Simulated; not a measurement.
Consider a 16-atom cell of Pb(S,Te) started in the rock salt structure, site fractions S 0.875, Te 0.125, short-range order -0.14 among the nearest mixed sites (0 is random, a negative value favours unlike neighbours), space group Fm-3m at the end, an ordered arrangement that its symmetry holds. Its start:

```yaml
crystal:
  lattice:
    - [0.00000, 6.08025, 6.08025]
    - [6.08025, 0.00000, 6.08025]
    - [6.08025, 6.08025, 0.00000]
  atoms:
    - { symbol: Pb, position: [0.00000, 0.00000, 0.00000] }
    - { symbol: Pb, position: [0.01035, 0.01035, 0.48965] }
    - { symbol: Pb, position: [0.01035, 0.48965, 0.01035] }
    - { symbol: Pb, position: [0.01035, 0.48965, 0.48965] }
    - { symbol: Pb, position: [0.48965, 0.01035, 0.01035] }
    - { symbol: Pb, position: [0.48965, 0.01035, 0.48965] }
    - { symbol: Pb, position: [0.48965, 0.48965, 0.01035] }
    - { symbol: Pb, position: [0.50000, 0.50000, 0.50000] }
    - { symbol: S, position: [0.25000, 0.25000, 0.25000] }
    - { symbol: S, position: [0.25000, 0.25000, 0.75000] }
    - { symbol: S, position: [0.25000, 0.75000, 0.25000] }
    - { symbol: S, position: [0.25000, 0.75000, 0.75000] }
    - { symbol: S, position: [0.75000, 0.25000, 0.25000] }
    - { symbol: S, position: [0.75000, 0.25000, 0.75000] }
    - { symbol: S, position: [0.75000, 0.75000, 0.25000] }
    - { symbol: Te, position: [0.75000, 0.75000, 0.75000] }
```

The mixing enthalpy is taken against the end members in the rock salt type, relaxed in the same cell and mesh.

Level of theory: PBE (plane waves to 420 eV, PAW). No spin–orbit coupling; with elements this heavy it can move edges by tenths of an eV. Its k-point mesh 4×4×4, Fermi–Dirac width 0.01 eV.

```json
[
 {"end member": "PbS", "weight": "0.875", "volume per atom (Å³)": "27.12", "PBE gap (eV)": "0.49"},
 {"end member": "PbTe", "weight": "0.125", "volume per atom (Å³)": "35.51", "PBE gap (eV)": "0.83"}
]
```

Question: Predict the alloy's volume, bond lengths, mixing enthalpy and gap.

Answer: 
```
Item                                                                                                    Value
----------------------------------------------------------  -------------------------------------------------
volume per atom                                                                                      28.15 Å³
Pb–S bonds                                                       3.029 Å on average, from 2.943 to 3.044 (42)
Pb–Te bonds                                                       3.142 Å on average, from 3.142 to 3.142 (6)
mixing enthalpy per site of the mixed sublattice                                                       49 meV
departure of the mean lattice parameter from Vegard's line  under 0.15 %, inside the noise of the relaxations
PBE gap over the mesh and listed points off it                                                        0.37 eV
```
